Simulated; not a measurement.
## P: pressure series

Take P (space group R-3m, No. 166; a = 3.441 Å, c = 8.785 Å (hexagonal axes); a cell from a computed database, its experimental status unchecked) as the base.

Cell and atoms are relaxed at each pressure.

Method: PBEsol, PAW, cutoff 420 eV, no spin-orbit coupling.

```tsv
case	c/a ratio	shortest interatomic distance
base	2.553	2.311 Å
pressure −2 GPa	2.593	2.316 Å
pressure −1 GPa	2.572	2.313 Å
pressure 0.3 GPa	2.550	2.310 Å
pressure 0.7 GPa	2.545	2.309 Å
pressure 1.5 GPa	?	?
pressure 3 GPa	2.463	2.324 Å
pressure 5 GPa	2.455	2.321 Å
pressure 7.5 GPa	2.448	2.321 Å
pressure 10 GPa	2.448	2.350 Å
```

### Question
Complete the table.

### Answer

- pressure 1.5 GPa, c/a ratio: 2.534
- pressure 1.5 GPa, shortest interatomic distance: 2.307 Å

Load acts through the strain it causes; cell and atoms are relaxed under it. No phonon test of stability was made. Competing high-pressure phases were not computed. This is not the structure that P has at room temperature and ambient pressure.
